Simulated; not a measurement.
Lattice thermal conductivity (direction average) of InP (zinc blende, F-43m) from a three-phonon Boltzmann calculation with natural isotopes, LDA functional, plane-wave PAW; third-order constants from a 54-atom supercell out to 5.3 Å, harmonic mesh 6×6×6, k mesh 6×6×6, scattering mesh 15×15×15. Dynamical quadrupoles are not included, which affects long acoustic waves in this non-centrosymmetric crystal.

| T (K) | κ (W/m/K) |
|---|---|
| 200 | ? |
| 250 | 119 |
| 300 | 98.2 |
| 400 | 73.1 |
| 500 | 58.4 |
| 600 | 48.6 |
| 800 | 36.4 |
| 1000 | 29.2 |

Q: Fit a power law y = A x^b to κ (y) against T (x) over the rows shown, predict the withheld row, and say how far to trust it.

A: With u = ln x and v = ln y, the means are 6.203 and 4.083, Σ(u−ū)(v−v̄) = -1.544 and Σ(u−ū)² = 1.525, so the slope is -1.01 and the intercept 10.36. The largest residual of the fit is 0.79. At x = 200 it predicts 148; the computed value is 152, so the extrapolation misses by -3.8 (-2.5 %). The form of the fit is imposed, not derived, and one withheld row is a single test of it.

Four-phonon, boundary and defect scattering are left out; adding them would lower the computed value.

Whether this phase is the stable one at each condition was not tested.
